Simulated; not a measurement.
Electronic density of states of amorphous Si40O20, density 2.27 g/cm³, on a 2×2×2 Γ-centred mesh with a Gaussian width of 0.1 eV; energies count from the Fermi level, whose place inside the gap is arbitrary. Cell and mesh are small, so fine structure isn't converged. Level of theory: PBE, scalar-relativistic without spin-orbit coupling (plane waves to 420 eV, PAW). Sampling: a 2×2×2 Γ-centred mesh; Fermi-Dirac width 0.02 eV; no spin polarisation. The usual formal charges leave 120 electrons over, so the level spacing at the Fermi energy parts defect or band states and needn't be the band gap. At PBE the levels at the filled edge of the gap are localised (band-tail or defect states), and the nearest spread-out levels lie 1.2 eV apart at the zone centre.

The cell was made by melting and quenching with the CHGNet potential and then relaxed with DFT. O atoms were pushed apart under 1.9 Å during the dynamics, to hinder bonds among them. The hot cell started wider than the set density and was brought back towards it in steps. It is the lowest in DFT energy of 2 quenches. It is a model cell: composition and starting density were chosen by hand, and all elements were melted together. No dispersion term was used. Its density started from a set value of 2.16 and ended at 2.27 g/cm³. The simulated quench (nominally 290 K/ps over its main leg) is rapid and tends to freeze in more defects than a deposited or slowly cooled glass has. Values belong to this one cell and scatter from quench to quench. The volume was free in the relaxation, at fixed shape. Stress components on the final sampling reach 1.6 GPa. On a 2×2×2 Γ-centred mesh force components of up to 0.35 eV/Å stay, since the relaxation ran on the zone centre alone.

| E - EF (eV) | states/(eV atom) |
|---|---|
| -12.00 | 0.14 |
| -11.90 | 0.18 |
| -11.80 | 0.24 |
| -11.70 | 0.24 |
| -11.60 | 0.22 |
| -11.50 | 0.17 |
| -11.40 | 0.20 |
| -11.30 | 0.26 |
| -11.20 | 0.25 |
| -11.10 | 0.18 |
| -11.00 | 0.21 |
| -10.90 | 0.27 |
| -10.80 | 0.24 |
| -10.70 | 0.19 |
| -10.60 | 0.25 |
| -10.50 | 0.23 |
| -10.40 | 0.21 |
| -10.30 | 0.25 |
| -10.20 | 0.25 |
| -10.10 | 0.27 |
| -10.00 | 0.27 |
| -9.90 | 0.24 |
| -9.80 | 0.24 |
| -9.70 | 0.30 |
| -9.60 | 0.30 |
| -9.50 | 0.25 |
| -9.40 | 0.27 |
| -9.30 | 0.29 |
| -9.20 | 0.25 |
| -9.10 | 0.26 |
| -9.00 | 0.29 |
| -8.90 | 0.27 |
| -8.80 | 0.29 |
| -8.70 | 0.35 |
| -8.60 | 0.36 |
| -8.50 | 0.31 |
| -8.40 | 0.32 |
| -8.30 | 0.32 |
| -8.20 | 0.29 |
| -8.10 | 0.34 |
| -8.00 | 0.40 |
| -7.90 | 0.32 |
| -7.80 | 0.24 |
| -7.70 | 0.21 |
| -7.60 | 0.24 |
| -7.50 | 0.24 |
| -7.40 | 0.28 |
| -7.30 | 0.32 |
| -7.20 | 0.27 |
| -7.10 | 0.28 |
| -7.00 | 0.31 |
| -6.90 | 0.38 |
| -6.80 | 0.30 |
| -6.70 | 0.28 |
| -6.60 | 0.40 |
| -6.50 | 0.47 |
| -6.40 | 0.50 |
| -6.30 | 0.49 |
| -6.20 | 0.51 |
| -6.10 | 0.55 |
| -6.00 | 0.57 |
| -5.90 | 0.56 |
| -5.80 | 0.57 |
| -5.70 | 0.53 |
| -5.60 | 0.50 |
| -5.50 | 0.56 |
| -5.40 | 0.56 |
| -5.30 | 0.56 |
| -5.20 | 0.60 |
| -5.10 | 0.65 |
| -5.00 | 0.63 |
| -4.90 | 0.60 |
| -4.80 | 0.60 |
| -4.70 | 0.60 |
| -4.60 | 0.61 |
| -4.50 | 0.55 |
| -4.40 | 0.53 |
| -4.30 | 0.59 |
| -4.20 | 0.55 |
| -4.10 | 0.41 |
| -4.00 | 0.34 |
| -3.90 | 0.37 |
| -3.80 | 0.38 |
| -3.70 | 0.30 |
| -3.60 | 0.20 |
| -3.50 | 0.23 |
| -3.40 | 0.35 |
| -3.30 | 0.33 |
| -3.20 | 0.31 |
| -3.10 | 0.31 |
| -3.00 | 0.32 |
| -2.90 | 0.32 |
| -2.80 | 0.32 |
| -2.70 | 0.33 |
| -2.60 | 0.37 |
| -2.50 | 0.45 |
| -2.40 | 0.45 |
| -2.30 | 0.44 |
| -2.20 | 0.39 |
| -2.10 | 0.33 |
| -2.00 | 0.30 |
| -1.90 | 0.30 |
| -1.80 | 0.27 |
| -1.70 | 0.30 |
| -1.60 | 0.33 |
| -1.50 | 0.26 |
| -1.40 | 0.24 |
| -1.30 | 0.27 |
| -1.20 | 0.29 |
| -1.10 | 0.25 |
| -1.00 | 0.26 |
| -0.90 | 0.26 |
| -0.80 | 0.20 |
| -0.70 | 0.17 |
| -0.60 | 0.15 |
| -0.50 | 0.11 |
| -0.40 | 0.12 |
| -0.30 | 0.15 |
| -0.20 | 0.09 |
| -0.10 | 0.02 |
| 0.00 | 0.00 |
| 0.10 | 0.01 |
| 0.20 | 0.06 |
| 0.30 | 0.10 |
| 0.40 | 0.17 |
| 0.50 | 0.21 |
| 0.60 | 0.20 |
| 0.70 | 0.25 |
| 0.80 | 0.24 |
| 0.90 | 0.21 |
| 1.00 | 0.20 |
| 1.10 | 0.21 |
| 1.20 | 0.27 |
| 1.30 | 0.31 |
| 1.40 | 0.32 |
| 1.50 | 0.32 |
| 1.60 | 0.34 |
| 1.70 | 0.42 |
| 1.80 | 0.42 |
| 1.90 | 0.48 |
| 2.00 | 0.45 |
| 2.10 | 0.40 |
| 2.20 | 0.40 |
| 2.30 | 0.39 |
| 2.40 | 0.41 |
| 2.50 | 0.37 |
| 2.60 | 0.38 |

The level spacing at the Fermi energy on this mesh is 0.42 eV; the broadening fills part of it in the curve.
